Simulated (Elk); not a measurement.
Worked example: self-consistent single point of KTaO3 (Pm-3m, 5 atoms in the cell) in Elk.

Level of theory: PBEsol+U, all-electron FP-LAPW, Elk's shipped species files, default APW+lo basis (Elk 10.2.4).

```xyz
5
Lattice="3.9949 0.0000 0.0000 0.0000 3.9949 0.0000 0.0000 0.0000 3.9949" Properties=species:S:1:pos:R:3 pbc="T T T"
K      1.9974     1.9974     1.9974
Ta     0.0000     0.0000     0.0000
O      0.0000     1.9974     0.0000
O      1.9974     0.0000     0.0000
O      0.0000     0.0000     1.9974
```

Reference input (self-consistent single point, DFT, PBEsol, all-electron FP-LAPW, Elk's shipped species files, default APW+lo basis): xctype = 22; rgkmax = 7; stype = 0; swidth = 0.0001 Ha; ngridk = 6 6 6. This run's input differs from it in these lines:

```diff
@@ -14,2 +14,6 @@
   0.0001
+
+dft+u
+  1 1   : dftu, inpdftu
+  2 2  0.110248  0.000000   : is, l, U, J
```

Output (repeated stretches shortened):

```
│ Self-consistent loop started │
│ Loop number : 1 │
 total energy                :     -16433.8163482
│ Loop number : 2 │
 total energy                :     -16432.8433932
RMS change in Kohn-Sham potential (target) :    1.453291842     (  0.1000000000E-05)
Absolute change in total energy (target)   :   0.9729549751     (  0.1000000000E-03)
│ Loop number : 3 │
 total energy                :     -16436.8720978
RMS change in Kohn-Sham potential (target) :    1.440737234     (  0.1000000000E-05)
Absolute change in total energy (target)   :    3.785465832     (  0.1000000000E-03)
│ Loop number : 4 │
   [... lines left out ...]
Absolute change in total energy (target)   :   0.8544414559E-03 (  0.1000000000E-03)
│ Loop number : 19 │
 total energy                :     -16448.1610598
RMS change in Kohn-Sham potential (target) :   0.1492964794E-05 (  0.1000000000E-05)
Absolute change in total energy (target)   :   0.4162563528E-03 (  0.1000000000E-03)
│ Loop number : 20 │
 total energy                :     -16448.1610433
RMS change in Kohn-Sham potential (target) :   0.8371506339E-06 (  0.1000000000E-05)
Absolute change in total energy (target)   :   0.8753333896E-04 (  0.1000000000E-03)
Convergence targets achieved

│ Loop number : 21 │

Energies :
 Fermi                       :     0.207984332481
 DFT+U                       :     0.667561076097E-02
 total energy                :     -16448.1610233

Density of states at Fermi energy :   0.8425361648E-05
 (states/Hartree/unit cell)

Estimated indirect band gap :   0.9045866527E-01
 from k-point     20 to k-point      1
Estimated direct band gap   :   0.1151737356
 at k-point      1

Charges :
 core                        :    62.00000000
 valence                     :    54.00000000
 interstitial                :    8.222771091
 muffin-tins (core leakage)
  species :    1 (K)
   atom    1                 :    17.65692034     (  0.1163174606E-06)
  species :    2 (Ta)
   atom    1                 :    69.93924897     (  0.1168943998E-04)
  species :    3 (O)
   atom    1                 :    6.727019866     (  0.6262938463E-06)
   atom    2                 :    6.727019866     (  0.6262938463E-06)
   atom    3                 :    6.727019866     (  0.6262938463E-06)
 total in muffin-tins        :    107.7772289
 total calculated charge     :    116.0045793
 total charge                :    116.0000000
 error                       :   0.4579279104E-02

│ Self-consistent loop stopped │
```

The run converged in 21 iterations. The count includes the last loop, which Elk runs after its targets are met. Against the reference run the gap on the mesh goes from 2.098 to 2.462 eV.

The starting cell comes from a database of computed structures (which also holds hypothetical and non-ambient phases and stackings), without a prior relaxation at this level. Spin-orbit coupling is off. Spin polarisation is off. The U value is a test value, and with U on an open shell several self-consistent states can exist. Values depend on the basis (sphere radii, cutoffs, local orbitals), which need not be converged.

Cost on one core of a shared machine: roughly 40 s.
